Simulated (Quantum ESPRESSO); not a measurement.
# Quantum ESPRESSO run on GaAg₃ (Pm-3m, 4 atoms in the cell): self-consistent single point

Level of theory: LDA (PZ), GBRV 1.5 ultrasoft (LDA) pseudopotentials (plane waves; Quantum ESPRESSO).

The input file:

```fortran
&CONTROL
  calculation = 'scf',
  prefix = 'gaag3',
  outdir = './tmp/',
  pseudo_dir = './',
  tprnfor = .true.,
  tstress = .true.,
/
&SYSTEM
  ibrav = 1,
  A = 4.0278350000,
  nat = 4,
  ntyp = 2,
  ecutwfc = 50,
  ecutrho = 400,
  occupations = 'smearing',
  smearing = 'fd',
  degauss = 0.0036749,
/
&ELECTRONS
  conv_thr = 1.0e-11,
  mixing_beta = 0.7,
/
ATOMIC_SPECIES
Ga    69.7230  ga_lda_v1.4.uspp.F.UPF
Ag   107.8682  ag_lda_v1.4.uspp.F.UPF
ATOMIC_POSITIONS {alat}
Ga    0.0000000000    0.0000000000    0.0000000000
Ag    0.5000000000    0.0000000000    0.5000000000
Ag    0.0000000000    0.5000000000    0.5000000000
Ag    0.5000000000    0.5000000000    0.0000000000
K_POINTS {automatic}
11 11 11  0 0 0
```

The program printed (abridged):

```
     G-vector sticks info
     --------------------
     sticks:   dense  smooth     PW     G-vecs:    dense   smooth      PW
     Sum        1861     933    277                59757    21079    3407

     bravais-lattice index     =            1
     lattice parameter (alat)  =       7.6115  a.u.
     unit-cell volume          =     440.9726 (a.u.)^3
     number of atoms/cell      =            4
     number of atomic types    =            2
     number of electrons       =        76.00
     number of Kohn-Sham states=           46
     kinetic-energy cutoff     =      50.0000  Ry
     charge density cutoff     =     400.0000  Ry
     scf convergence threshold =      1.0E-11
     mixing beta               =       0.7000
     number of iterations used =            8  plain     mixing
     Exchange-correlation=  SLA  PZ   NOGX NOGC
                           (   1   1   0   0   0   0   0)

     crystal axes: (cart. coord. in units of alat)
               a(1) = (   1.000000   0.000000   0.000000 )
               a(2) = (   0.000000   1.000000   0.000000 )
               a(3) = (   0.000000   0.000000   1.000000 )

     reciprocal axes: (cart. coord. in units 2 pi/alat)
               b(1) = (  1.000000  0.000000  0.000000 )
               b(2) = (  0.000000  1.000000  0.000000 )
               b(3) = (  0.000000  0.000000  1.000000 )

     ./ga_lda_v1.4.uspp.F.UPF
     Pseudo is Ultrasoft + core correction, Zval = 19.0
     Using radial grid of  871 points,  6 beta functions with:
     Q(r) pseudized with  8 coefficients,  rinner =    1.250   1.250   1.250
                                                       1.250   1.250

     ./ag_lda_v1.4.uspp.F.UPF
     Pseudo is Ultrasoft + core correction, Zval = 19.0
     Using radial grid of  887 points,  6 beta functions with:
     Q(r) pseudized with  6 coefficients,  rinner =    1.300   1.300   1.300
                                                       1.300   1.300

     atomic species   valence    mass     pseudopotential
     Ga               19.00    69.72300     Ga( 1.00)
     Ag               19.00   107.86820     Ag( 1.00)

     48 Sym. Ops., with inversion, found

   Cartesian axes

     site n.     atom                  positions (alat units)
         1        Ga     tau(   1) = (   0.0000000   0.0000000   0.0000000  )
         2        Ag     tau(   2) = (   0.5000000   0.0000000   0.5000000  )
         3        Ag     tau(   3) = (   0.0000000   0.5000000   0.5000000  )
         4        Ag     tau(   4) = (   0.5000000   0.5000000   0.0000000  )

     number of k points=    56  Fermi-Dirac smearing, width (Ry)=  0.0037
                       cart. coord. in units 2pi/alat
        k(    1) = (   0.0000000   0.0000000   0.0000000), wk =   0.0015026
        k(    2) = (   0.0000000   0.0000000   0.0909091), wk =   0.0090158
        k(    3) = (   0.0000000   0.0000000   0.1818182), wk =   0.0090158
   [... 53 lines left out ...]

     Dense  grid:    59757 G-vectors     FFT dimensions: (  50,  50,  50)

     Smooth grid:    21079 G-vectors     FFT dimensions: (  36,  36,  36)

     Initial potential from superposition of free atoms

     starting charge      73.4999, renormalised to      76.0000

     Self-consistent Calculation

     iteration #  1     ecut=    50.00 Ry     beta= 0.70
     Davidson diagonalization with overlap
     ethr =  1.00E-02,  avg # of iterations =  2.4

     total energy              =   -1298.26278265 Ry
     estimated scf accuracy    <       7.48206975 Ry

     iteration #  2     ecut=    50.00 Ry     beta= 0.70
     Davidson diagonalization with overlap
     ethr =  9.84E-03,  avg # of iterations =  2.0

     total energy              =   -1301.05368654 Ry
     estimated scf accuracy    <       6.46587295 Ry

     iteration #  3     ecut=    50.00 Ry     beta= 0.70
     Davidson diagonalization with overlap
     ethr =  8.51E-03,  avg # of iterations =  2.0

     total energy              =   -1302.09640382 Ry
     estimated scf accuracy    <       0.09787658 Ry

   [... 6 blocks of this kind left out ...]

     iteration # 10     ecut=    50.00 Ry     beta= 0.70
     Davidson diagonalization with overlap
     ethr =  1.25E-12,  avg # of iterations =  2.2

     total energy              =   -1302.11291135 Ry
     estimated scf accuracy    <          3.0E-11 Ry

     iteration # 11     ecut=    50.00 Ry     beta= 0.70
     Davidson diagonalization with overlap
     ethr =  1.00E-13,  avg # of iterations =  3.6

     End of self-consistent calculation

          k = 0.0000 0.0000 0.0000 (  2601 PWs)   bands (ev):

   -77.3214 -77.3214 -77.3214 -75.2684 -75.2468 -75.2468 -38.8709 -38.8709
   -38.8709 -38.8090 -38.8090 -38.8090 -38.7276 -38.7276 -38.7276   1.8508
     1.8508   1.8626   1.8626   1.8626   7.0871   9.8145  10.6128  10.6128
    10.6128  10.8589  10.8589  12.4734  12.4734  12.4734  13.1925  13.1925
    13.6390  13.9343  13.9343  13.9343  16.6256  16.6256  16.6256  19.1299
    22.2815  22.2815  24.9487  24.9487  24.9487  27.5069

          k = 0.0000 0.0000 0.0909 (  2613 PWs)   bands (ev):

   -77.3215 -77.3214 -77.3214 -75.2680 -75.2472 -75.2468 -38.8694 -38.8694
   -38.8686 -38.8094 -38.8094 -38.8091 -38.7302 -38.7287 -38.7287   1.8517
     1.8535   1.8629   1.8634   1.8634   7.1677   9.8629  10.6276  10.6429
    10.6429  10.8487  10.9087  12.4348  12.4348  12.4532  13.1419  13.1927
    13.5987  13.7957  13.7957  13.9344  16.0364  16.8525  16.8525  19.4630
    22.3034  22.5962  24.8486  24.8823  24.8823  27.0896

   [... 54 blocks of this kind left out ...]

     the Fermi energy is    16.8767 ev

!    total energy              =   -1302.11291135 Ry
     estimated scf accuracy    <          5.7E-13 Ry
     smearing contrib. (-TS)   =      -0.00079437 Ry
     internal energy E=F+TS    =   -1302.11211698 Ry

     The total energy is F=E-TS. E is the sum of the following terms:
     one-electron contribution =    -675.05495924 Ry
     hartree contribution      =     376.37799623 Ry
     xc contribution           =    -133.62809044 Ry
     ewald contribution        =    -869.80706353 Ry

     convergence has been achieved in  11 iterations

     Forces acting on atoms (cartesian axes, Ry/au):

     atom    1 type  1   force =     0.00000000    0.00000000    0.00000000
   [... zero for the other atoms too ...]

     Total force =     0.000000     Total SCF correction =     0.000000

          total   stress  (Ry/bohr**3)                   (kbar)     P=      -39.06
  -0.00026554   0.00000000   0.00000000          -39.06        0.00        0.00
   0.00000000  -0.00026554   0.00000000            0.00      -39.06        0.00
   0.00000000   0.00000000  -0.00026554            0.00        0.00      -39.06

   JOB DONE.
```

The run converged in 11 iterations.

The starting cell comes from a database of computed structures (which also holds hypothetical and non-ambient phases and stackings), without a prior relaxation at this level. Its lattice was rescaled by a random factor within 2.5 % of one. With a pressure of about -4 GPa the cell is away from its equilibrium volume at this level.

Cost on one core of a shared machine: roughly 2 min.
